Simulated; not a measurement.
Response to strain in Mn3SnC

Consider Mn₃SnC in the anti-perovskite structure (space group Pm-3m, No. 221; a = 3.840 Å; ferromagnetic; a cell from a computed database, its experimental status unchecked). Axes: x, y, z lie along the cube axes.

Strains are applied to the cell and any free atomic positions relax.

The values are results of PBEsol, PAW, 420 eV (no SOC), not measurements.

Notes on the quantities. energy relative to the base: free energy F.

| change | energy relative to the base | pressure | largest site moment |
|---|---|---|---|
| base | 0 meV/atom | 0.0 GPa | 0.92 μB |
| isotropic strain −1.86 % | +28 meV/atom | 15.4 GPa | 0.83 μB |
| isotropic strain −1.01 % | (withheld) | (withheld) | 0.87 μB |
| isotropic strain +2.07 % | +30 meV/atom | -12.6 GPa | 1.05 μB |
| uniaxial strain ε_yy = +3.68 % | +20 meV/atom | -7.5 GPa | 1.05 μB |

Complete the table.


- isotropic strain −1.01 %, energy relative to the base: +8.1 meV/atom
- isotropic strain −1.01 %, pressure: 7.8 GPa

The magnetic state is the one reached from the starting moments; the real material's order can differ, and small cells can't hold many antiferromagnetic ones. Without a gap, meshes like the base's 12×12×12 leave anisotropic stresses uncertain by several tenths of a GPa, and small strain energies with them. Whether these cells are dynamically stable was not tested.
